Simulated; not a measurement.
Base system: CuAu (space group P4/mmm, No. 123; relaxed with 0.1 eV smearing).

```
CELL_PARAMETERS angstrom
      2.86941     0.00000     0.00000
      0.00000     2.86941     0.00000
      0.00000     0.00000     3.64523
ATOMIC_POSITIONS crystal
  Cu 0.00000 0.00000 0.00000
  Au 0.50000 0.50000 0.50000
```

Cartesian axes are those of the cell as printed.

Computed with PBE/PAW, no SOC.

Perturbation: uniaxial strain ε_xx = −2.50 %, all other strain components held at zero; the atoms relax in the strained cell.

### Question
Predict the stress tensor and what it implies for the stiffness.

### Answer
Stress of the strained cell less that of the base (GPa, compression positive):
```
    5.0     0.0     0.0
    0.0     3.3     0.0
    0.0     0.0     3.5
```

Then −Δσ_ii/ε with ε = -0.0250 gives secant stiffness values (nonlinear terms included at this strain): C11 ≈ 198 GPa, C12 ≈ 131 GPa and C13 ≈ 140 GPa.

As a check, the harmonic strain energy −½ V₀ Δσ:ε is 5.8 meV/atom; the computed energy rise is 5.5 meV/atom.

Stability against distortions was not tested. All final runs are without spin polarisation.
